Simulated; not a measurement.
The parent structure is LiNbO2 (space group P6_3/mmc, No. 194; a = 2.8921 Å, c = 10.3926 Å).

Now apply this change: a negative pressure, −2 GPa.

Levels (PAW): PBEsol (420 eV, no spin-orbit coupling); HSE06 (420 eV, no spin-orbit coupling).

The geometry is relaxed with PBEsol.

* **PBEsol band gap**: 1.65 eV

### Question
How does going to HSE06 change the band gap?

### Answer
The band gap grows by 0.77 eV to 2.42 eV.

Single points use the geometry relaxed with PBEsol. Load acts through the strain it causes; cell and atoms are relaxed under it. No phonon test of stability was made.
